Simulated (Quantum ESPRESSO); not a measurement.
Output of a Quantum ESPRESSO run (abridged):

```
     G-vector sticks info
     --------------------
     sticks:   dense  smooth     PW     G-vecs:    dense   smooth      PW
     Sum         949     481    145                21879     7809    1357

     bravais-lattice index     =            6
     lattice parameter (alat)  =       5.4433  a.u.
     unit-cell volume          =     161.2811 (a.u.)^3
     number of atoms/cell      =            2
     number of atomic types    =            2
     number of electrons       =        38.00
     number of Kohn-Sham states=           23
     kinetic-energy cutoff     =      50.0000  Ry
     charge density cutoff     =     400.0000  Ry
     scf convergence threshold =      1.0E-09
     mixing beta               =       0.7000
     number of iterations used =            8  plain     mixing
     Exchange-correlation= PBESOL
                           (   1   4  10   8   0   0   0)

     crystal axes: (cart. coord. in units of alat)
               a(1) = (   1.000000   0.000000   0.000000 )
               a(2) = (   0.000000   1.000000   0.000000 )
               a(3) = (   0.000000   0.000000   1.000000 )

     reciprocal axes: (cart. coord. in units 2 pi/alat)
               b(1) = (  1.000000  0.000000  0.000000 )
               b(2) = (  0.000000  1.000000  0.000000 )
               b(3) = (  0.000000  0.000000  1.000000 )

     ./Zn_pbe_v1.uspp.F.UPF
     Pseudo is Ultrasoft, Zval = 20.0
     Using radial grid of  943 points,  6 beta functions with:
     Q(r) pseudized with  8 coefficients,  rinner =    1.100   1.100   1.100
                                                       1.100   1.100

     ./ni_pbe_v1.4.uspp.F.UPF
     Pseudo is Ultrasoft + core correction, Zval = 18.0
     Using radial grid of  865 points,  6 beta functions with:
     Q(r) pseudized with 10 coefficients,  rinner =    0.980   0.980   0.980
                                                       0.980   0.980

     atomic species   valence    mass     pseudopotential
     Zn               20.00    65.38000     Zn( 1.00)
     Ni               18.00    58.69340     Ni( 1.00)

      8 Sym. Ops. (no inversion) found

   Cartesian axes

     site n.     atom                  positions (alat units)
         1        Zn     tau(   1) = (   0.5000000   0.5000000   0.5173580  )
         2        Ni     tau(   2) = (   0.0000000   0.0000000   0.0000000  )

     number of k points=    40  Gaussian smearing, width (Ry)=  0.0073
                       cart. coord. in units 2pi/alat
        k(    1) = (   0.0000000   0.0000000   0.0000000), wk =   0.0058309
        k(    2) = (   0.0000000   0.0000000   0.1428571), wk =   0.0116618
        k(    3) = (   0.0000000   0.0000000   0.2857143), wk =   0.0116618
   [... 37 lines left out ...]

     Dense  grid:    21879 G-vectors     FFT dimensions: (  36,  36,  36)

     Smooth grid:     7809 G-vectors     FFT dimensions: (  25,  25,  25)

     Initial potential from superposition of free atoms

     starting charge      35.9999, renormalised to      38.0000

     Self-consistent Calculation

     iteration #  1     ecut=    50.00 Ry     beta= 0.70
     Davidson diagonalization with overlap
     ethr =  1.00E-02,  avg # of iterations =  3.1

     total energy              =    -781.55183745 Ry
     estimated scf accuracy    <      33.10128777 Ry

     iteration #  2     ecut=    50.00 Ry     beta= 0.70
     Davidson diagonalization with overlap
     ethr =  1.00E-02,  avg # of iterations =  3.0

     total energy              =    -803.54417436 Ry
     estimated scf accuracy    <      35.43146237 Ry

     iteration #  3     ecut=    50.00 Ry     beta= 0.70
     Davidson diagonalization with overlap
     ethr =  1.00E-02,  avg # of iterations =  2.0

     total energy              =    -805.92258220 Ry
     estimated scf accuracy    <       5.95178419 Ry

   [... 11 blocks of this kind left out ...]

     iteration # 15     ecut=    50.00 Ry     beta= 0.70
     Davidson diagonalization with overlap
     ethr =  2.96E-10,  avg # of iterations =  2.0

     total energy              =    -804.07276537 Ry
     estimated scf accuracy    <          2.8E-09 Ry

     iteration # 16     ecut=    50.00 Ry     beta= 0.70
     Davidson diagonalization with overlap
     ethr =  7.47E-12,  avg # of iterations =  2.0

     End of self-consistent calculation

          k = 0.0000 0.0000 0.0000 (   949 PWs)   bands (ev):

  -109.3504 -86.3685 -63.5072 -63.5072 -63.5072 -46.7938 -46.7938 -46.7936
     6.2979   9.0047   9.0074   9.8280   9.8302   9.8302  14.3280  14.3337
    15.5901  15.5901  15.5916  23.6786  23.6786  23.6956  29.1767

          k = 0.0000 0.0000 0.1429 (   972 PWs)   bands (ev):

  -109.3504 -86.3683 -63.5087 -63.5073 -63.5073 -46.7979 -46.7935 -46.7935
     6.6850   9.0526   9.0966   9.7937   9.7937   9.8449  14.3093  14.3386
    15.4164  15.4164  15.5753  21.1884  24.3130  24.3130  29.3442

   [... 38 blocks of this kind left out ...]

     the Fermi energy is    16.5389 ev

!    total energy              =    -804.07276537 Ry
     estimated scf accuracy    <          2.3E-10 Ry
     smearing contrib. (-TS)   =      -0.00047104 Ry
     internal energy E=F+TS    =    -804.07229434 Ry

     The total energy is F=E-TS. E is the sum of the following terms:
     one-electron contribution =    -528.62845643 Ry
     hartree contribution      =     284.88951537 Ry
     xc contribution           =     -76.95929546 Ry
     ewald contribution        =    -483.37405782 Ry

     convergence has been achieved in  16 iterations

     Forces acting on atoms (cartesian axes, Ry/au):

     atom    1 type  1   force =     0.00000000    0.00000000   -0.01178669
     atom    2 type  2   force =     0.00000000    0.00000000    0.01178669

     Total force =     0.016669     Total SCF correction =     0.000002

          total   stress  (Ry/bohr**3)                   (kbar)     P=      -68.41
  -0.00045998   0.00000000   0.00000000          -67.67        0.00        0.00
   0.00000000  -0.00045998   0.00000000            0.00      -67.67        0.00
   0.00000000   0.00000000  -0.00047523            0.00        0.00      -69.91

   JOB DONE.
```

Question: Reconstruct the input of this run.

Answer: Other spellings and defaults could give the same log, and not every line can be read from it. The input that was run (DFT, PBEsol, plane waves, SSSP 1.1.2 efficiency (PBE) pseudopotentials):

```fortran
&control
   calculation = 'scf'
   prefix = 'ZnNi'
   outdir = './work'
   pseudo_dir = './'
   tprnfor = .true.
   tstress = .true.
/
&system
   ibrav = 6
   A = 2.8804630000
   C = 2.8804630000
   nat = 2
   ntyp = 2
   ecutwfc = 50
   ecutrho = 400
   occupations = 'smearing'
   smearing = 'gaussian'
   degauss = 0.0073499
   input_dft = 'pbesol'
/
&electrons
   conv_thr = 1.0d-9
/
ATOMIC_SPECIES
Zn    65.3800  Zn_pbe_v1.uspp.F.UPF
Ni    58.6934  ni_pbe_v1.4.uspp.F.UPF
ATOMIC_POSITIONS crystal
Zn    0.5000000000    0.5000000000    0.5173580000
Ni    0.0000000000    0.0000000000    0.0000000000
K_POINTS automatic
7 7 7  0 0 0
```

The starting cell comes from a database of computed structures (which also holds hypothetical and non-ambient phases and stackings), without a prior relaxation at this level. Its lattice was rescaled by up to half a per cent. One atom was moved a little off its site on purpose. Spin polarisation is off. With a pressure of about -7 GPa the cell is away from its equilibrium volume at this level.
